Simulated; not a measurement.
The structure below was relaxed with DFT with PBE, PAW potentials and a 420 eV plane-wave cutoff, no SOC.

```yaml
crystal:
  lattice:
    - [0.00000, 3.97955, 3.97955]
    - [3.97955, 0.00000, 3.97955]
    - [3.97955, 3.97955, 0.00000]
  atoms:
    - { symbol: Sr, position: [0.00000, 0.00000, 0.00000] }
    - { symbol: Ba, position: [0.50000, 0.50000, 0.50000] }
    - { symbol: Ti, position: [0.25000, 0.25000, 0.25000] }
    - { symbol: Ti, position: [0.75000, 0.75000, 0.75000] }
    - { symbol: O, position: [0.50000, 0.00000, 0.00000] }
    - { symbol: O, position: [0.00000, 0.50000, 0.50000] }
    - { symbol: O, position: [0.00000, 0.00000, 0.50000] }
    - { symbol: O, position: [0.50000, 0.50000, 0.00000] }
    - { symbol: O, position: [0.00000, 0.50000, 0.00000] }
    - { symbol: O, position: [0.50000, 0.00000, 0.50000] }
```

Find the space group and the Wyckoff positions.

Space group Fm-3m (No. 225); a = 7.959 Å, b = 7.959 Å, c = 7.959 Å, α = 90.00°, β = 90.00°, γ = 90.00°

| atom | site | symmetry | x | y | z |
|---|---|---|---|---|---|
| Sr | 4a | m-3m | 0.0000 | 0.0000 | 0.0000 |
| Ba | 4b | m-3m | 0.5000 | 0.5000 | 0.5000 |
| Ti | 8c | -43m | 0.2500 | 0.2500 | 0.2500 |
| O | 24d | m.mm | 0.0000 | 0.2500 | 0.2500 |

Each x is one ordered arrangement in a small cell, which overstates ordering effects compared with a random alloy. Relaxations keep the symmetry of their start, so a distortion to a lower symmetry or another phase is not found. Run without spin polarisation: BaSrTi2O6.
